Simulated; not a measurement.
A periodic cell of AgCl (rock salt) whose third vector is tilted, so that it holds one planar fault; atoms relaxed along the normal.

```xyz
12
Lattice="3.9681 0.0000 0.0000 -1.9840 3.4364 0.0000 2.6454 0.0000 19.4395" Properties=species:S:1:pos:R:3 pbc="T T T"
Ag     0.0000     0.0000    18.4094
Cl     0.0000     0.0000     4.1912
Ag     0.0000     2.2910     2.5384
Cl     0.0000     2.2910     7.3618
Ag     1.9840     1.1455     5.7145
Cl     1.9840     1.1455     1.0591
Ag     0.0000     0.0000     8.8870
Cl     0.0000     0.0000    13.7217
Ag     0.0000     2.2910    12.0674
Cl     0.0000     2.2910    16.9007
Ag     1.9840     1.1455    15.2439
Cl     1.9840     1.1455    10.5419
```

k-points: Γ-centred 8×8×2 mesh; occupations: Fermi-Dirac, 0.050 eV; spin polarisation not allowed. No spin-orbit coupling.

Question: By how much is the crystal slipped, and what fault energy does PBE give against the unslipped cell?

Answer: On the {111} plane the upper crystal moved by 8/12 of 1/2<110>, a shift of (2.65, 0.00) Å; the fault energy is 133 mJ/m² at the held height of the stack.
